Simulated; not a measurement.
Relaxed 64-atom cells of (Ga,In)As in the zinc blende type, of low symmetry and near-random order, with the end members in the same type and cell. Here −b is the interaction parameter Ω of a regular solution. Left out are ordered and sheared cells and those that changed their type; one cell stands for each fraction.

Method: PBE (plane waves to 420 eV, PAW). Spin–orbit coupling is left out; PBE gaps are too small against experiment.

```json
[
 {"cell": "GaAs", "fraction of In": "0", "mixing enthalpy (meV a mixed site)": "0"},
 {"cell": "Ga7InAs8", "fraction of In": "0.1250", "mixing enthalpy (meV a mixed site)": "15"},
 {"cell": "Ga3InAs4", "fraction of In": "0.2500", "mixing enthalpy (meV a mixed site)": "23"},
 {"cell": "GaInAs2", "fraction of In": "0.5000", "mixing enthalpy (meV a mixed site)": "withheld"},
 {"cell": "InAs", "fraction of In": "1", "mixing enthalpy (meV a mixed site)": "0"}
]
```

Task: Fit y = y0 + (y1 − y0) x − b x (1 − x), with y0 and y1 the end rows to the rows shown by least squares, with x the second column and y the third, and predict the withheld row.

Result: The fit gives b = -126, with a root-mean-square miss of 0.7 on the rows shown. At x = 0.5000 it predicts 32; the run gives 36, a miss of -4.
